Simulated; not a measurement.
Take ZnS in the zinc blende structure (space group F-43m, No. 216; a = 5.357 Å) as the base.

It is then changed as follows: full substitution Zn → Cd; the structure is relaxed again.

Levels (PAW): PBEsol (420 eV, scalar-relativistic without spin-orbit coupling); r2SCAN (500 eV, no SOC); HSE06 (420 eV, spin-orbit coupling left out).

At the geometry relaxed with PBEsol, these levels gave the following band gaps, in shuffled order: (a) 2.17 eV, (b) 1.61 eV, (c) 1.01 eV.

Problem. Match each gap to its level.

Solution. (a) HSE06; (b) r2SCAN; (c) PBEsol.

Single points use the geometry relaxed with PBEsol. No phonon test of stability was made.
